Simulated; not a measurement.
# Carrier doping in InP

Take InP in the wurtzite structure (space group P6_3mc, No. 186; a model cell, its experimental status unchecked) as the base.

```
CELL_PARAMETERS angstrom
      4.20697     0.00000     0.00000
     -2.10349     3.64334     0.00000
      0.00000     0.00000     6.90326
ATOMIC_POSITIONS crystal
  In 0.33333 0.66667 0.00003
  In 0.66667 0.33333 0.50003
  P  0.33333 0.66667 0.37477
  P  0.66667 0.33333 0.87477
```

Carriers are added at fixed cell with a uniform background; the Fermi–Dirac width is that of 300 K.

The values are results of PBE, no spin-orbit coupling, earlier PAW set, not measurements.

Notes on the quantities. Fermi level from band edge: Fermi level relative to the doped band's edge (positive inside the band; to 0.05 eV).

```csv
variant,Fermi level from band edge,gap between the host's bands
undoped,–,0.50 eV
electrons 1.0×10^21 cm⁻³,+1.15 eV,0.49 eV
electrons 2.0×10^21 cm⁻³,+1.25 eV,0.48 eV
electrons 5.0×10^21 cm⁻³,+1.45 eV,0.45 eV
electrons 7.0×10^21 cm⁻³,+1.50 eV,0.43 eV
holes 1.0×10^21 cm⁻³,+0.25 eV,0.52 eV
holes 2.0×10^21 cm⁻³,+0.40 eV,0.54 eV
holes 5.0×10^21 cm⁻³,+0.65 eV,0.59 eV
holes 7.0×10^21 cm⁻³,+0.75 eV,0.63 eV
```

Carriers are added with a uniform compensating background; total energy and stress of such cells depend on the potential's zero and are not compared; many-body gap narrowing is missing at this level. Stability against distortions was not tested. This is not the structure that InP has at room temperature and ambient pressure.
